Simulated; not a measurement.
Base system: TiS₂ in the CdI2 type structure (space group P-3m1, No. 164; layered, stacked along the Cartesian z axis).

```
CELL_PARAMETERS angstrom
      3.40998     0.00000     0.00000
     -1.70499     2.95313     0.00000
      0.00000     0.00000     5.74070
ATOMIC_POSITIONS crystal
  Ti 0.00000 0.00000 0.00000
  S  0.33333 0.66667 0.24491
  S  0.66667 0.33333 0.75509
```

Cartesian axes are those of the cell as printed.

Level of theory: r2SCAN+rVV10, PAW, cutoff 500 eV, no spin-orbit coupling.

Perturbation: an isotropic linear strain of +1.86 %; the atoms relax in the strained cell.

Problem. Predict the stress tensor and what it implies for the stiffness.

Solution. Stress of the strained cell less that of the base (GPa, compression positive):
```
  -3.31    0.00    0.00
   0.00   -3.31    0.00
   0.00    0.00   -0.88
```

Then B = −ΔP/(ΔV/V₀) with ΔV/V₀ = 0.0568 gives secant stiffness values (nonlinear terms included at this strain): B (at held cell shape, above the free-shape value) ≈ 44 GPa.

As a check, the harmonic strain energy −½ V₀ Δσ:ε is 8.4 meV/atom; the computed energy rise is 8.9 meV/atom.

No phonon test of stability was made. All final runs are without spin polarisation.
